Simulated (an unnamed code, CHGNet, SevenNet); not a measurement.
Lattice constant a of MoGe₂ (I4/mmm, No. 139; start mp-10201) at several levels of theory

No measured value is used here.

```json
[
 {"level (code)": "CHGNet 0.3.0 (CHGNet)", "value (Å)": "3.343"},
 {"level (code)": "SevenNet-0 (SevenNet)", "value (Å)": "3.341"},
 {"level (code)": "SevenNet-l3i5 (SevenNet)", "value (Å)": "3.342"},
 {"level (code)": "LDA (unnamed code)", "value (Å)": "3.276"},
 {"level (code)": "PBE (unnamed code)", "value (Å)": "3.336"},
 {"level (code)": "PBEsol (unnamed code)", "value (Å)": "3.297"},
 {"level (code)": "PBE-D3(BJ) (unnamed code)", "value (Å)": "3.298"},
 {"level (code)": "PBE-D4 (unnamed code)", "value (Å)": "3.303"}
]
```

CHGNet 0.3.0, SevenNet-0, SevenNet-l3i5, LDA, PBE, PBEsol, PBE-D3(BJ), PBE-D4: the relaxation could not lower the start's symmetry, so the cell can be a saddle point above a distorted one. The unnamed code's density-functional and Hartree–Fock values are scalar-relativistic unless marked +SOC, with PAW data made under PBE.

Machine-learned potentials (CHGNet 0.3.0, SevenNet-0, SevenNet-l3i5) are trained on DFT data, which may include these solids.

A start named mp-… is a Materials Project structure, which can be a computed phase never made.

The unnamed code is an electronic-structure program.
